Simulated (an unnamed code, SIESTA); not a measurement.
One structure in several programs: BaZrO3 (P1, 5 atoms in the cell)

Self-consistent single point, at a second geometry (atoms moved at random). First geometry:

```
CELL_PARAMETERS angstrom
      4.21239     0.00000     0.00000
      0.00000     4.21239     0.00000
      0.00000     0.00000     4.21239
ATOMIC_POSITIONS crystal
  Ba 0.00000 0.00000 0.00000
  Zr 0.50000 0.50000 0.50000
  O  0.50000 0.00000 0.50000
  O  0.00000 0.50000 0.50000
  O  0.50000 0.50000 0.00000
```

Second geometry:
```yaml
crystal:
  lattice:
    - [4.21239, 0.00000, 0.00000]
    - [0.00000, 4.21239, 0.00000]
    - [0.00000, 0.00000, 4.21239]
  atoms:
    - { symbol: Ba, position: [0.01214, 0.00701, 0.99473] }
    - { symbol: Zr, position: [0.50889, 0.50158, 0.50792] }
    - { symbol: O, position: [0.48805, 0.00399, 0.49077] }
    - { symbol: O, position: [0.98888, 0.50445, 0.50225] }
    - { symbol: O, position: [0.50204, 0.48296, 0.00433] }
```

Shared settings, as the unnamed code writes them: kpoints.mp_grid.grid = 8 8 8; scf.occupations.method = fermi_dirac; scf.occupations.width = 0.05 eV. Potentials and cutoffs stand in the table.

```csv
code,model,ΔF from the first geometry (meV/atom),pressure (GPa),largest force (eV/Å),gap on the mesh (eV),cutoff
unnamed code,"PBEsol, PAW files made with PBE",8.3,-3.40,0.606,3.170,default
SIESTA,"GGA PBEsol, numerical atomic orbitals DZP, PseudoDojo PBEsol standard norm-conserving potentials (rewritten from UPF to PSML)",11.0,1.14,0.761,3.080,grid 300 Ry
```

Size of the force on each atom (eV/Å): Sizes of forces hide their directions.

| code | Ba1 | Zr2 | O3 | O4 | O5 |
|---|---|---|---|---|---|
| unnamed code | 0.221 | 0.443 | 0.358 | 0.606 | 0.341 |
| SIESTA | 0.314 | 0.550 | 0.372 | 0.761 | 0.370 |

Gaps are read on the mesh.

The spread over the programs that give each value: ΔF from the first geometry within 2.7 meV/atom; pressure within 4.54 GPa; largest force within 0.155 eV/Å; gap on the mesh within 0.090 eV.

SIESTA uses small atom-centred bases, whose incompleteness enters pressures, forces and empty levels differently from a plane-wave cutoff. The unnamed code's pressure is given at a fixed set of plane waves, as the other plane-wave codes print theirs; with its correction for the finite basis it is -3.09 GPa (the shift of 0.31 GPa shows how far the cutoff is from converged).

The starting cell comes from a database of computed structures (which also holds hypothetical and non-ambient phases and stackings), without a prior relaxation at this level. For this run, on top of that: atoms moved at random.

Left out of this page: CP2K (unsound by tests on forces, stress, charge or solver warnings).

Keys are those of the unnamed code.
